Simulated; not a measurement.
Consider BN in the zinc blende structure (space group F-43m, No. 216).

```xyz
2
Lattice="0.0000 1.8026 1.8026 1.8026 0.0000 1.8026 1.8026 1.8026 0.0000" Properties=species:S:1:pos:R:3 pbc="T T T"
N      2.7038     2.7038     2.7038
B      0.0000     0.0000     0.0000
```

The other end (x = 1) is BAs in the zinc blende structure (space group F-43m, No. 216): 13.55 Å³/atom, gap 1.08 eV.

Computed with PBEsol/PAW, scalar-relativistic without spin-orbit coupling, earlier PAW set.

Before the change:

```
Item       Result
--------  -------
Band gap  4.29 eV
```

Perturbation: a fraction x = 0.333 of the N sites is given to As, ordered in a cell of 6 atoms (starting symmetry I-4m2) and fully relaxed.

Starting cell:

```
CELL_PARAMETERS angstrom
      0.00000    -2.03442    -2.03442
      0.00000    -2.03442     2.03442
     -6.10325     2.03442     0.00000
ATOMIC_POSITIONS crystal
  N  0.25000 0.75000 0.50000
  As 0.58333 0.08333 0.16667
  N  0.91667 0.41667 0.83333
  B  0.00000 0.00000 0.00000
  B  0.33333 0.33333 0.66667
  B  0.66667 0.66667 0.33333
```

Task: Estimate the effect on the mixing energy.

Result: The mixing energy is +0.618 eV/atom.

Task: Predict the new mean first-shell distances.

Result: The mean first-shell distances comes out as N–B 1.647 Å (end compound 1.561 Å), As–B 1.950 Å (end compound 2.064 Å).

Task: What happens to the band gap?

Result: The band gap decreases by 3.66 eV to 0.63 eV.

Each cell is one ordered arrangement of few atoms, which overstates ordering effects compared with a random alloy. Whether these cells are dynamically stable was not tested.
